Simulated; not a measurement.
The starting structures come from a database of crystals and need not be the phases stable at ambient conditions.

 Where the default PAW files enter, the runs use the earlier of the program's two default sets.

Crystal: ScCuO₂ (R-3m, not sure to be the ambient phase, 4 atoms a cell, 12.8 Å³ an atom); both levels run on this one cell.

Complex bands along the normal of (001) by the program (plane waves, PAW, no spin-orbit coupling). r2SCAN gives a gap of 2.46 eV and a slowest mid-gap decay of 0.334 1/Å.

**Question.** What does PBE give on the same cell, and what does that do to the current through 2 nm?

**Answer.** Gap 2.22 eV, κ = 0.315 1/Å. The mid-gap transmission through 2 nm changes by exp(2 × 20 × (0.334 − 0.315)) = a factor of 2.1 against r2SCAN.

The program is a code for electronic structure.
